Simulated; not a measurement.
A calculation on antifluorite Na2Te returned lattice constant a 7.332 Å, cohesive energy 2.47 eV/atom, formation enthalpy -0.939 eV/atom.

For reference: formation enthalpy -1.156 ± 0.09 eV/atom (measured, 298 K, copied from a table, unchecked, not corrected to a static lattice; as tabulated in Wang et al. (2021), doi:10.1038/s41598-021-94550-5).

**Question.** Which level of theory produced these numbers?
A. PBE
B. HSE06
C. PBE0
D. PBEsol

**Answer.** A, PBE

The others give: PBEsol 7.247 Å, 2.61 eV/atom, -0.903 eV/atom; HSE06 7.287 Å, 2.49 eV/atom, -1.063 eV/atom; PBE0 7.287 Å, 2.49 eV/atom, -1.081 eV/atom.

Unless a cell is named, each level is at its own relaxed cell (HSE06 32.25, PBE 32.84, PBE0 32.24, PBEsol 31.72 Å³/atom).

The program's density-functional and Hartree–Fock values are scalar-relativistic unless marked +SOC, with PAW data made under PBE.
